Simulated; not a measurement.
**F on the 1x1 (110) surface of bcc W, one in a 2x1 cell, started at the site 'hollow W-W-W'**

Method: PBE (plane waves to 420 eV, PAW).

Set-up: 9 atoms, 6.6 Å thick at the start under the adsorbate (thin: gaps and levels are the slab's own); mesh 6x12x1; 0.1 eV smearing; dipole correction on; 4 atoms held, the rest relaxed; no symmetry held; no spin, no spin-orbit, no U, no dispersion correction. At the end it is bonded to 2 W. In PBE it is, or lies within 0.03 eV of, the lowest of the starts that converged.

- adsorption energy against ½ F2(g): -364 kJ/mol
- work function of the top face: 5.35 eV
- change of the work function: 0.53 eV
- change of the step from the bottom to the top vacuum level, against the clean slab: 0.55 eV
- energy released by relaxation: 0.31 eV
- height of the binding atom over the mean of the host atoms within 0.3 Å of the top one: 1.618 Å
- nearest host atoms of the binding atom: W at 2.14 Å, W at 2.15 Å
- largest move of a host atom: 0.04 Å
- note: the adsorbate left its starting site by 1.0 Å
- cost: very roughly 12 core-minutes

A negative adsorption energy means that the adsorbate is more stable on the surface than in its reference.
